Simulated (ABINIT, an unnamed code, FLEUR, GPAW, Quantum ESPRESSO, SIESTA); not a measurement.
**One structure in several programs: BN (P6_3mc, 4 atoms in the cell)**

Self-consistent single point.

```
BN
1.0
    2.51308     0.00000     0.00000
   -1.25654     2.17639     0.00000
    0.00000     0.00000     4.15922
B N
2 2
Cartesian
  1.25654   0.72546   4.15806
  0.00000   1.45093   2.07845
  1.25654   0.72546   2.60068
  0.00000   1.45093   0.52107
```

Shared settings, as the unnamed code writes them: kpoints.mp_grid.grid = 5 5 3; scf.occupations.method = fermi_dirac; scf.occupations.width = 0.05 eV. Potentials and cutoffs stand in the table.

```
code                                                                                                                                model  pressure (GPa)  largest force (eV/Å)           cutoff
----------------  -----------------------------------------------------------------------------------------------------------------------  --------------  --------------------  ---------------
SIESTA            GGA PBE, numerical atomic orbitals DZP, PseudoDojo PBE standard norm-conserving potentials (rewritten from UPF to PSML)           20.77                 0.031      grid 300 Ry
unnamed                                                                                                            PBE, default PAW files           18.63                 0.007          default
Quantum ESPRESSO                                                                        PBE, SSSP 1.1.2 efficiency (PBE) pseudopotentials           18.50                 0.003            45 Ry
ABINIT                                                                                                        PBE, PAW (JTH v2.0 PBE PAW)           19.64                 0.011            26 Ha
FLEUR                                                                        PBE, all-electron FLAPW (FLEUR), scalar-relativistic valence               –                 0.012  Kmax 4.5 1/bohr
GPAW                                                                                         PBE, GPAW PAW datasets PBE (gpaw-data 1.0.1)               –                 0.008           950 eV
```

A dash marks a value that a program does not give, or that is left out as unsure.

The spread over the programs that give each value: pressure within 2.27 GPa; largest force within 0.028 eV/Å.

SIESTA uses small atom-centred bases, whose incompleteness enters pressures, forces and empty levels differently from a plane-wave cutoff. FLEUR treats all electrons, but the usual bases taken here (sphere radii, linearisation, local orbitals, empty states) were not tested for convergence, so the values are no reference for the others. The unnamed code's pressure is given at a fixed set of plane waves, as the other plane-wave codes print theirs; with its correction for the finite basis it is 19.72 GPa (the shift of 1.09 GPa shows how far the cutoff is from converged). The pressure of GPAW is left out: its cutoff lies under the one at which its stress was checked. In the pressure, SIESTA (by 2.14) and ABINIT (by 1.01) lie more than 1 GPa from the median of the plane-wave programs.

This mesh misses zone-boundary points where a band edge of such crystals can lie, so no gaps are given.

On the base mesh (10 10 6) the same programs gave: the unnamed code pressure 18.53 GPa; Quantum ESPRESSO pressure 18.41 GPa; ABINIT pressure 19.54 GPa; SIESTA pressure 20.67 GPa.

The starting cell comes from a database of computed structures (which also holds hypothetical and non-ambient phases and stackings), without a prior relaxation at this level. Its lattice was rescaled by a random factor within 2.5 % of one.

Left out of this page: CP2K (on another mesh).

Keys are those of the unnamed code.
